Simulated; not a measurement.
**Response to strain in MgTe**

Base system: MgTe in the zinc blende structure (space group F-43m, No. 216; a = 6.509 Å). Axes: x, y, z lie along the cube axes.

Strains are applied to the cell and any free atomic positions relax; under biaxial strain the out-of-plane vector relaxes too.

The values are results of Kohn–Sham DFT with the PBE functional, run with PAW and 420 eV plane waves, without spin-orbit coupling, not measurements.

Candidates:
(a) biaxial strain −1.67 %, plane normal [111], relaxed out of plane
(b) biaxial strain +1.67 %, plane normal [111], relaxed out of plane
(c) biaxial strain +0.83 %, plane normal [111], relaxed out of plane
(d) biaxial strain −2.50 %, plane normal [111], relaxed out of plane

Task: Order them by out-of-plane strain, highest first.

Result: (d) biaxial strain −2.50 %, plane normal [111], relaxed out of plane (+1.97 %), (a) biaxial strain −1.67 %, plane normal [111], relaxed out of plane (+1.28 %), (c) biaxial strain +0.83 %, plane normal [111], relaxed out of plane (-0.65 %), (b) biaxial strain +1.67 %, plane normal [111], relaxed out of plane (-1.30 %)

No phonon test of stability was made.
